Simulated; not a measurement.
Base system: YN in the rock salt structure (space group Fm-3m, No. 225).

```
CELL_PARAMETERS angstrom
      0.00000     2.45302     2.45302
      2.45302     0.00000     2.45302
      2.45302     2.45302     0.00000
ATOMIC_POSITIONS crystal
  N  0.00000 0.00000 0.00000
  Y  0.50000 0.50000 0.50000
```

Cartesian axes are those of the cell as printed.

Method: plane-wave PAW DFT at the PBE level (unnamed code 420 eV), without spin-orbit coupling, earlier PAW set.

Before the change:

```
Property                                    Result
-----------------------------  -------------------
Valence-band top at Γ          0.00, 0.00, 0.00 eV
Smallest direct gap                        0.61 eV
Shortest interatomic distance              2.453 Å
```

Now apply this change: tensor shear ε_xy = −2.58 % (engineering shear γ = -0.0516), atoms relaxed at fixed cell.

**Question.** How does this affect the valence-band top at Γ, smallest direct gap, shortest interatomic distance and energy relative to the base?

**Answer.** The valence-band top at Γ (three highest levels, from the VBM) becomes 0.00, -0.13, -0.22 eV (base: 0.00, 0.00, 0.00 eV); the smallest direct gap drops by 0.17 eV (0.61 eV → 0.44 eV); the shortest interatomic distance stays 2.453 Å; the energy grows by 15 meV/atom.

The cells carry an imposed strain or load. No phonon test of stability was made. A zero or small gap of YN can be the functional's error rather than a property of the material.
